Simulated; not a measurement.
Y on a Hf site (middle of the slab) in a 2x1 cell of the 1x1 (100) surface of monoclinic HfO2 (cut with top plane 2 O)

Host crystal: monoclinic HfO2, with a band gap (PBE, scalar-relativistic without spin-orbit coupling).

Method: PBE (plane waves to 420 eV, PAW).

Model: 48-atom slab, 9.3 Å thick at the start (thin: gaps and levels are the slab's own), 2x4x1 mesh, Fermi-Dirac 0.01 eV, dipole correction, 4 atoms held, the rest relaxed; no symmetry held; spin-polarised, ending with about 0.5 μB a cell; orders that need a larger cell were not tried, no spin-orbit, no U.

The formation energy against hcp Hf, hcp Y is 1.97 eV. Y brings one electron fewer than Hf, and the slab comes out as a metal: by band count its bands overlap by 0.60 eV, and the moment sits mostly on the held O atoms of the bottom plane. The highest filled level on this coarse mesh lies 7.47 eV below the top vacuum level. The change of the step from the bottom to the top vacuum level, against the clean slab is 0.077 eV and the energy released by relaxation is 1.29 eV. The magnetic moment of the cell comes out as 0.50 μB (rough, since the partly filled bands are sampled on few k-points) and the largest move of a host atom is 0.54 Å.
